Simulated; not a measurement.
An input (HSE06/PAW, scalar-relativistic without spin-orbit coupling):

Input:
```yaml
crystal:
  lattice:
    - [4.4389301684, 0, 0]
    - [-2.2194650842, 3.8442262915, 0]
    - [0, 0, 6.7413422012]
  atoms:
    - { symbol: I, position: [0.3333333333, 0.6666666667, 0.2197643314] }
    - { symbol: Pb, position: [0, 0, 0.5] }
    - { symbol: I, position: [0.6666666667, 0.3333333333, 0.7802356686] }
basis: { ecutwfc: 420, ecutrho_ratio: 4, xc_grid: 2, fft_grid_basis: typed }
kpoints: { mp_grid: { grid: [6, 6, 4] } }
hamiltonian:
  xc: hse06
  dispersion: none
  pseudopotentials: { kind: paw }
scf: { occupations: { method: fermi_dirac, width: 0.01 } }
output: { eigenvalues: true, eigenstates: { kpoints: [[0, 0, 0.5], [0, 0, 0], [0.5, 0, 0]] } }
```

Task: Which set-up lines will the program print for symmetry, k-points, plane waves at Γ and bands?

Result: Space group P-3m1 (ITA 164) with 12 operations, k-points 24 of 144, 2261 plane waves at Γ, 29 bands.

Some levels are single points on a geometry relaxed with another level. HSE06 was sampled on its mesh, a few special points and the semilocal edge points, so its gap is an upper bound. Relaxations can't break the symmetry they start with, and stability was not tested.
